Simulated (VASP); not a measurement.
# CaB6: stress against strain

CaB6 (cab6, Pm-3m, 10.037 Å³/atom and stress up to 0.22 GPa in the unstrained cell, cube axes along x, y and z) under an equal strain ε along x and y, with z held. PBEsol in VASP (plane waves, PAW), 600 eV, 8×8×8 Γ-centred mesh, Gaussian smearing 0.05 eV; ions are relaxed within the symmetry of each strained cell. In the zero-strain row they were held fixed, with forces of 0.13 eV/Å left on B, which offsets that row from the others and adds to the scatter of the fit. Stress is positive for a compressed cell.

Here s stands for strain and y for stress xx.

```
strain (%)  stress xx (GPa)
----------  ---------------
-0.50                  2.66
0.00                   0.22
0.50                  -1.84
1.50                  -5.97
3.00                      ?
```

Taking a straight line for y over the 4 complete rows: Means: s 0.37500, y -1.232. About the means, the sum of products is -9.3562 and the sum of squares of s is 2.1875; the slope is their ratio. Least squares gives y = 0.371 - 4.2771·s. Residuals (row less fit): 0.150, -0.151, -0.072, 0.075; standard error 0.168 (degrees of freedom: 2). The slope gives the elastic constants C11 + C12 = 428 ± 11 GPa (± standard error of the fit, from the scatter alone). This is a mean slope over mostly tensile rows; the curve softens under tension, so the value at zero strain is higher.

Task: Predict the withheld y at s = 3.00 from the fit, and compare with the calculation.

Result: y = 0.371 - 4.2771 × 3.0 = -12.460 GPa. The calculation gives -11.51 GPa, 0.950 GPa above the prediction (6.7 % of the range of y in the table). The row lies outside the fitted rows, so this is an extrapolation. From the scatter of the fitted rows alone, a prediction at this place has a standard error of 0.352 GPa, so the miss is 2.7 times that.

A polynomial of degree 2 through the 6 other runs of the series gives -11.46 there, so most of the miss is curvature that the fit leaves out. This level leaves no gap over 0.05 eV at strain -0.50, 0.00, 0.50, 1.50, 3.00 %. Rows are the converged runs of the series near zero and its far end; series whose fitted rows scatter by over a few per cent of the range, as at a crossing or softening among them, aren't shown in this form. Most that stay on the fit to the last digits aren't either.
